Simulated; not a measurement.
A structure of TiSi2 (ZrSi2 (C49) type start, 48-atom cell) (held in this type by symmetry, stable or not) off equilibrium:

```
CELL_PARAMETERS angstrom
      5.29532     6.75928     0.00000
      5.29532    -6.75928    -3.56517
     -1.76510     6.75928    -7.13034
ATOMIC_POSITIONS crystal
  Ti 0.93398 0.23516 0.50742
  Ti 0.30898 0.48516 0.38242
  Ti 0.43398 0.23516 0.00742
  Ti 0.05898 0.98516 0.13242
  Ti 0.18398 0.73516 0.75742
  Ti 0.68398 0.73516 0.25742
  Ti 0.80898 0.48516 0.88242
  Ti 0.55898 0.98516 0.63242
  Ti 0.56602 0.76484 0.99258
  Ti 0.94102 0.01484 0.86758
  Ti 0.06602 0.76484 0.49258
  Ti 0.69102 0.51484 0.61758
  Ti 0.81602 0.26484 0.24258
  Ti 0.31602 0.26484 0.74258
  Ti 0.44102 0.01484 0.36758
  Ti 0.19102 0.51484 0.11758
  Si 0.23028 0.98119 0.63441
  Si 0.60528 0.23119 0.50941
  Si 0.73028 0.98119 0.13441
  Si 0.35528 0.73119 0.25941
  Si 0.48028 0.48119 0.88441
  Si 0.98028 0.48119 0.38441
  Si 0.10528 0.23119 0.00941
  Si 0.85528 0.73119 0.75941
  Si 0.26972 0.01881 0.86559
  Si 0.64472 0.26881 0.74059
  Si 0.76972 0.01881 0.36559
  Si 0.39472 0.76881 0.49059
  Si 0.51972 0.51881 0.11559
  Si 0.01972 0.51881 0.61559
  Si 0.14472 0.26881 0.24059
  Si 0.89472 0.76881 0.99059
  Si 0.50027 0.74977 0.75012
  Si 0.87527 0.99977 0.62512
  Si 0.00027 0.74977 0.25012
  Si 0.62527 0.49977 0.37512
  Si 0.75027 0.24977 0.00012
  Si 0.25027 0.24977 0.50012
  Si 0.37527 0.99977 0.12512
  Si 0.12527 0.49977 0.87512
  Si 0.99973 0.25023 0.74988
  Si 0.37473 0.50023 0.62488
  Si 0.49973 0.25023 0.24988
  Si 0.12473 0.00023 0.37488
  Si 0.24973 0.75023 0.99988
  Si 0.74973 0.75023 0.49988
  Si 0.87473 0.50023 0.12488
  Si 0.62473 0.00023 0.87488
```

Level of theory: PBE (plane waves to 420 eV, PAW). Spin–orbit coupling is left out; the runs are not spin-polarised. Its k-point mesh 4×4×4, Fermi–Dirac width 0.05 eV.

**Question.** What forces act on the atoms (eV/Å, in the order given), and what is the pressure?

**Answer.** 
```
atom      Fx      Fy      Fz
----  ------  ------  ------
Ti1    0.003  -0.010   0.004
Ti2    0.003  -0.010   0.004
Ti3    0.003  -0.010   0.004
Ti4    0.003  -0.010   0.004
Ti5    0.003  -0.010   0.004
Ti6    0.003  -0.010   0.004
Ti7    0.003  -0.010   0.004
Ti8    0.003  -0.010   0.004
Ti9   -0.003   0.010  -0.004
Ti10  -0.003   0.010  -0.004
Ti11  -0.003   0.010  -0.004
Ti12  -0.003   0.010  -0.004
Ti13  -0.003   0.010  -0.004
Ti14  -0.003   0.010  -0.004
Ti15  -0.003   0.010  -0.004
Ti16  -0.003   0.010  -0.004
Si17   0.001  -0.187   0.001
Si18   0.001  -0.187   0.001
Si19   0.001  -0.187   0.001
Si20   0.001  -0.187   0.001
Si21   0.001  -0.187   0.001
Si22   0.001  -0.187   0.001
Si23   0.001  -0.187   0.001
Si24   0.001  -0.187   0.001
Si25  -0.001   0.187  -0.001
Si26  -0.001   0.187  -0.001
Si27  -0.001   0.187  -0.001
Si28  -0.001   0.187  -0.001
Si29  -0.001   0.187  -0.001
Si30  -0.001   0.187  -0.001
Si31  -0.001   0.187  -0.001
Si32  -0.001   0.187  -0.001
Si33  -0.002  -0.003  -0.002
Si34  -0.002  -0.003  -0.002
Si35  -0.002  -0.003  -0.002
Si36  -0.002  -0.003  -0.002
Si37  -0.002  -0.003  -0.002
Si38  -0.002  -0.003  -0.002
Si39  -0.002  -0.003  -0.002
Si40  -0.002  -0.003  -0.002
Si41   0.002   0.003   0.002
Si42   0.002   0.003   0.002
Si43   0.002   0.003   0.002
Si44   0.002   0.003   0.002
Si45   0.002   0.003   0.002
Si46   0.002   0.003   0.002
Si47   0.002   0.003   0.002
Si48   0.002   0.003   0.002
```

By the crystal's symmetry (Cmcm) the true forces lie along y alone. The x and z components, up to 0.004 eV/Å, are numerical noise in this skewed cell, and y components of that size are no surer.

Pressure: 1.85 GPa.
